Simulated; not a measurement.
Band offset of Si/InP (110) on AlAs by the potential line-up, from a (110) superlattice of 7 layers of Si and 7 of InP (both in the zinc blende type), in-plane lattice that of AlAs; the cell holds Si14In7P7. Offsets are the edge of InP less that of Si.

Methods: PBE (plane waves to 420 eV, PAW); HSE06 (plane waves to 420 eV, PAW). Geometries and values that name no level are of the first. Scalar-relativistic, without spin–orbit coupling; PBE gaps are too small against experiment. Its k-point mesh 6×4×1, Fermi–Dirac width 0.01 eV. HSE06 ran on meshes of its own (5×4×5); its edges and gaps are taken over the mesh and over extra points off it, mostly where PBE has its edges.

```json
[
 {"quantity (eV)": "valence edge over the bulk's mean potential (HSE06)", "Si": "4.012", "InP": "3.427"},
 {"quantity (eV)": "conduction edge over the same (HSE06)", "Si": "4.870", "InP": "4.637"}
]
```

In the superlattice the mean electrostatic potential energy in InP lies +0.270 eV against that in Si (PBE).

Work out the offsets.

Valence: 3.427 − (4.012) + (+0.270) = -0.31 eV. Conduction: 4.637 − (4.870) + (+0.270) = +0.04 eV.
